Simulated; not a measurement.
A computed series for GaN: carrier doping

Start from GaN in the wurtzite structure (space group P6_3mc, No. 186; a = 3.183 Å, c = 5.186 Å).

Carriers are added at fixed cell with a uniform background; the Fermi–Dirac width is that of 300 K.

All numbers come from PBEsol (PAW; 420 eV plane waves; no SOC), earlier PAW set.

Notes on the quantities. Fermi level from band edge: Fermi level relative to the doped band's edge (positive inside the band; to 0.05 eV).

```json
[
 {"hole density (10^21 cm⁻³)": "1.5", "Fermi level from band edge (eV)": "0.20"},
 {"hole density (10^21 cm⁻³)": "5", "Fermi level from band edge (eV)": "0.40"},
 {"hole density (10^21 cm⁻³)": "7", "Fermi level from band edge (eV)": "?"},
 {"hole density (10^21 cm⁻³)": "10", "Fermi level from band edge (eV)": "0.55"}
]
```

**Question.** Fit E_F = C n^s, fitted as a line in log–log form (a parabolic band gives s = 2/3) to the rows shown and predict the withheld row.

**Answer.** Least squares on the printed values gives C = 0.16 eV, s = 0.54 (largest residual 0.01 eV); this predicts 0.46 eV, and the run gives 0.45 eV, in agreement.

Carriers are added with a uniform compensating background; total energy and stress of such cells depend on the potential's zero and are not compared; many-body gap narrowing is missing at this level. No phonon test of stability was made.
